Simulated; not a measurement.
A run: Cd with a change (Cd vacancy); PBE (plane waves to 420 eV, PAW, spin-orbit coupling left out).

Input:

Input:
```yaml
crystal:
  lattice:
    - [3.016057173, 0, -5.8191166249]
    - [-6.032114346, 5.2239642622, 0]
    - [4.5240857595, 2.6119821311, 5.8191166249]
  atoms:
    - { symbol: Cd, position: [0.8023454353, 0.5607435916, 0.55405195] }
    - { symbol: Cd, position: [0.9437221856, 0.9900327594, 0.6894099684] }
    - { symbol: Cd, position: [0.0820665225, 0.4143369549, 0.8302068545] }
    - { symbol: Cd, position: [0.2249813728, 0.840551039, 0.9744737686] }
    - { symbol: Cd, position: [0.3737497785, 0.2760207634, 0.1207870111] }
    - { symbol: Cd, position: [0.513654205, 0.7022317202, 0.2636702253] }
    - { symbol: Cd, position: [0.0574146763, 0.0104418445, 0.3049705824] }
    - { symbol: Cd, position: [0.2048146694, 0.4441094218, 0.4535314569] }
    - { symbol: Cd, position: [0.348615838, 0.8685764271, 0.597317985] }
    - { symbol: Cd, position: [0.4893821614, 0.3012509473, 0.7360072647] }
    - { symbol: Cd, position: [0.6325719483, 0.7270856215, 0.8820006771] }
    - { symbol: Cd, position: [0.7719776499, 0.1580093374, 0.0224911042] }
    - { symbol: Cd, position: [0.916863786, 0.586577737, 0.168446217] }
basis: { ecutwfc: 420, ecutrho_ratio: 4, xc_grid: 2, fft_grid_basis: typed }
kpoints: { mp_grid: { grid: [7, 5, 5] } }
hamiltonian:
  xc: pbe
  dispersion: none
  pseudopotentials: { kind: paw }
scf: { occupations: { method: fermi_dirac, width: 0.05 }, convergence: { dr2_threshold: 0.0000000013 } }
relax: { f_tol: 0.02, max_steps: 45 }
output: { forces: true, stress: true }
checkpoint: { write: state.ck, write_every: 1000 }
```

Output (explanatory and most iteration lines left out):

```
Relaxation: its limit of steps is 45 (relax.max_steps)
Pseudopotential: Cd, paw, valence charge 20
Crystal: 13 atoms, lattice volume = 320.896 Å³
Basis set: ecut = 420 eV, 6261 PW (Γ), exchange–correlation on 90×108×108 points (8 copies of the dense FFT grid, shifted against one another)
Bands: 156, of which v1, the nominal top of the filled ones, is band 130 counted from 1 (129 counted from 0)
Symmetry: 1 space group operations
Space group: P1 (ITA 1), of the structure as read, at distance tolerance 6.8e-5 Å
k-points: 88 of 175 (time reversal used)
Functional: x = pbe(κ = 0.804, μ = 0.2195149727645171), c = pbe(β = 0.06672455060314922)
SCF iter   1: F=—  HF=-107307.452329 eV  |F-HF|=—  |Δ(HF+E_count)|=         —  Δρ=9.04e-4  dr2=6.34e-3  ethr=1.77e-3  ⟨swp⟩=5.3  Hψ=44417  notcnv=0  defer=735
SCF iter   2: F=—  HF=-107307.454359 eV  |F-HF|=—  |Δ(HF+E_count)|=   2.03e-3  Δρ=6.79e-4  dr2=2.11e-3  ethr=2.44e-6  ⟨swp⟩=2.0  Hψ=22733  notcnv=0  defer=1174
SCF 1 converged in 8 iterations: F = -107307.454018 eV  dr2 = 2.80e-10
relax step   1: F+E_penalty+E_count = -107307.45401778 eV  Δ(F+E_penalty+E_count) = +0.000e0 eV  max|allowed force component| = 3.986e-1 eV/Å  Δτ_max = 0.0000 Å  (8 SCF iters, accepted)
Crystal: 13 atoms, lattice volume = 320.896 Å³
SCF iter   1: F=—  HF=-107307.539261 eV  |F-HF|=—  |Δ(HF+E_count)|=         —  Δρ=1.44e-3  dr2=2.74e-3  ethr=1.14e-6  ⟨swp⟩=2.7  Hψ=53062  notcnv=0  defer=1385
SCF iter   2: F=—  HF=-107307.540209 eV  |F-HF|=—  |Δ(HF+E_count)|=   9.48e-4  Δρ=6.57e-4  dr2=1.39e-3  ethr=1.06e-6  ⟨swp⟩=2.0  Hψ=22757  notcnv=0  defer=1385
SCF 2 converged in 8 iterations: F = -107307.539968 eV  dr2 = 1.16e-10
relax step   2: F+E_penalty+E_count = -107307.53996810 eV  Δ(F+E_penalty+E_count) = -8.595e-2 eV  max|allowed force component| = 8.922e-2 eV/Å  Δτ_max = 0.0917 Å  (8 SCF iters, accepted)
Crystal: 13 atoms, lattice volume = 320.896 Å³
SCF iter   1: F=—  HF=-107307.575532 eV  |F-HF|=—  |Δ(HF+E_count)|=         —  Δρ=3.07e-3  dr2=2.14e-2  ethr=3.90e-5  ⟨swp⟩=7.0  Hψ=42538  notcnv=0  defer=1383
SCF iter   2: F=—  HF=-107307.578380 eV  |F-HF|=—  |Δ(HF+E_count)|=   2.85e-3  Δρ=1.59e-3  dr2=9.90e-3  ethr=8.23e-6  ⟨swp⟩=2.0  Hψ=26025  notcnv=0  defer=1387
SCF 3 converged in 8 iterations: F = -107307.575427 eV  dr2 = 3.89e-10
relax step   3: F+E_penalty+E_count = -107307.57542744 eV  Δ(F+E_penalty+E_count) = -3.546e-2 eV  max|allowed force component| = 3.970e-2 eV/Å  Δτ_max = 0.2000 Å  (8 SCF iters, accepted)
Crystal: 13 atoms, lattice volume = 320.896 Å³
SCF iter   1: F=—  HF=-107307.585826 eV  |F-HF|=—  |Δ(HF+E_count)|=         —  Δρ=2.47e-3  dr2=1.54e-2  ethr=4.65e-5  ⟨swp⟩=7.0  Hψ=40671  notcnv=0  defer=1379
SCF iter   2: F=—  HF=-107307.586852 eV  |F-HF|=—  |Δ(HF+E_count)|=   1.03e-3  Δρ=1.34e-3  dr2=6.49e-3  ethr=5.92e-6  ⟨swp⟩=2.0  Hψ=25515  notcnv=0  defer=1375
SCF 4 converged in 8 iterations: F = -107307.584956 eV  dr2 = 2.41e-10
relax step   4: F+E_penalty+E_count = -107307.58495577 eV  Δ(F+E_penalty+E_count) = -9.528e-3 eV  max|allowed force component| = 9.730e-3 eV/Å  Δτ_max = 0.1627 Å  (8 SCF iters, accepted)
Crystal: 13 atoms, lattice volume = 320.896 Å³
SCF iter   1: F=—  HF=-107307.585241 eV  |F-HF|=—  |Δ(HF+E_count)|=         —  Δρ=6.71e-4  dr2=1.09e-3  ethr=4.08e-6  ⟨swp⟩=8.0  Hψ=45155  notcnv=0  defer=1299
SCF iter   2: F=—  HF=-107307.585323 eV  |F-HF|=—  |Δ(HF+E_count)|=   8.24e-5  Δρ=3.52e-4  dr2=4.42e-4  ethr=4.20e-7  ⟨swp⟩=2.0  Hψ=24849  notcnv=0  defer=1358
SCF 5 converged in 7 iterations: F = -107307.585353 eV  dr2 = 2.86e-10
relax step   5: F+E_penalty+E_count = -107307.58535280 eV  Δ(F+E_penalty+E_count) = -3.970e-4 eV  max|allowed force component| = 8.240e-3 eV/Å  Δτ_max = 0.0406 Å  (7 SCF iters, accepted)
SCF converged after 7 iterations
Free energy (F): -107307.585353 eV
[...]
Fermi energy:    12.224212 eV
--- Forces (eV/Å), atoms counted from 1 ---
  atom   1  Cd     0.00293186    -0.00080120     0.00028357
  atom   2  Cd    -0.00058891    -0.00538333     0.00021252
  atom   3  Cd    -0.00719461     0.00070441    -0.00245412
  atom   4  Cd     0.00147215    -0.00086736     0.00277278
  atom   5  Cd     0.00178077    -0.00038917    -0.00044978
  atom   6  Cd     0.00086055     0.00305832     0.00196101
  atom   7  Cd     0.00461493    -0.00020452    -0.00026298
  atom   8  Cd     0.00393318    -0.00424180    -0.00470196
  atom   9  Cd    -0.00562710     0.00094156     0.00226137
  atom  10  Cd    -0.00480838    -0.00277377     0.00219860
  atom  11  Cd     0.00823985     0.00072824    -0.00066754
  atom  12  Cd     0.00014746     0.00565765    -0.00127720
  atom  13  Cd    -0.00576113     0.00357013     0.00012409
--- Stress (GPa, compression-positive) ---
       -0.835563      -0.223237       0.056007
       -0.223237      -0.603318       0.004420
        0.056007       0.004420      -1.322072
  P = ⅓ Tr σ = -0.9203 GPa (-9.203 kbar)
--- Relaxed structure (5 steps of the walk, 5 accepted, 0 SCFs on fresh bases) ---
  atoms:
    - { symbol: Cd, position: [0.7964942957757851, 0.552618920715826, 0.5460161516704066] }
    - { symbol: Cd, position: [0.9628634849298638, 0.9929180123160727, 0.6753293000978452] }
    - { symbol: Cd, position: [0.06814440577020187, 0.40380383127387665, 0.8235130200946474] }
    - { symbol: Cd, position: [0.2227448524231913, 0.8496997186903371, 0.9884507143368125] }
    - { symbol: Cd, position: [0.3530038520686771, 0.2695001234356654, 0.1285753290278136] }
    - { symbol: Cd, position: [0.522089597718609, 0.7069149215386864, 0.2581972808265542] }
    - { symbol: Cd, position: [0.07070212864386027, 0.016944880933366727, 0.3082071304225352] }
    - { symbol: Cd, position: [0.17953361174622015, 0.43741845786153966, 0.46225428772798954] }
    - { symbol: Cd, position: [0.4070402133973562, 0.8864968593988768, 0.5791430829603318] }
    - { symbol: Cd, position: [0.513108450997591, 0.3047215618167166, 0.7289483150665345] }
    - { symbol: Cd, position: [0.6146913005652941, 0.7267543534462222, 0.8874899714768767] }
    - { symbol: Cd, position: [0.7306231324923549, 0.14767459438214953, 0.040280505358903235] }
    - { symbol: Cd, position: [0.9211209024709948, 0.5845019292906637, 0.1709599761327484] }
```

The cell is small, so the values are those of an ordered compound at a high defect concentration; dilute-limit values will differ. The cell was made from Cd in the hcp (Mg type) structure (space group P6_3/mmc, No. 194) by this change: Cd vacancy. The defect cell is not spin-polarised.
